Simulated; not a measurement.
zinc blende CdS, (001) cell, strained to CdSe -3.0% (CdS held in this type, which need not be the stable form; held in plane at the lattice of CdSe strained by -3 %): strain +1.44 and +1.44 % in plane, -2.02 % along the normal after relaxing.

```xyz
4
Lattice="4.2502 0.0000 0.0000 0.0000 4.2502 0.0000 0.0000 0.0000 5.8062" Properties=species:S:1:pos:R:3 pbc="T T T"
Cd     0.0000     0.0000     0.0000
S      2.1251     0.0000     1.4516
Cd     2.1251     2.1251     2.9031
S      0.0000     2.1251     4.3547
```

Levels used, each named beside its values: PBE (plane waves to 420 eV, PAW); r2SCAN (plane waves to 500 eV, PAW); PBE with spin-orbit coupling (plane waves to 420 eV, PAW); HSE06 (plane waves to 420 eV, PAW); HSE06 with spin-orbit coupling (plane waves to 420 eV, PAW). Geometries and values that name no level are of the first. Values not marked SOC have no spin–orbit coupling; PBE gaps are too small against experiment. Its k-point mesh 7×7×5, Fermi–Dirac width 0.01 eV. HSE06 ran on meshes of its own (5×5×4, 4×4×3); its edges and gaps are taken over the mesh and over extra points off it, mostly where PBE has its edges.

All levels ran on one geometry.

```json
[
 {"level": "PBE", "mesh": "7×7×5", "gap (eV)": "0.96", "valence edge over the mean potential (eV)": "0.90", "conduction edge (eV)": "1.86"},
 {"level": "r2SCAN", "mesh": "7×7×5", "gap (eV)": "1.40", "valence edge over the mean potential (eV)": "0.63", "conduction edge (eV)": "2.04"},
 {"level": "HSE06", "mesh": "5×5×4", "gap (eV)": "(withheld)", "valence edge over the mean potential (eV)": "(withheld)", "conduction edge (eV)": "(withheld)"},
 {"level": "PBE+SOC", "mesh": "7×7×5", "gap (eV)": "0.96", "valence edge over the mean potential (eV)": "0.90", "conduction edge (eV)": "1.86"},
 {"level": "HSE06+SOC", "mesh": "4×4×3", "gap (eV)": "(withheld)", "valence edge over the mean potential (eV)": "(withheld)", "conduction edge (eV)": "(withheld)"}
]
```

Question: Some entries are withheld; supply them.

Answer: 
- HSE06, gap (eV): 1.96
- HSE06, valence edge over the mean potential (eV): 0.26
- HSE06, conduction edge (eV): 2.22
- HSE06+SOC, gap (eV): 1.95
- HSE06+SOC, valence edge over the mean potential (eV): 0.27
- HSE06+SOC, conduction edge (eV): 2.23
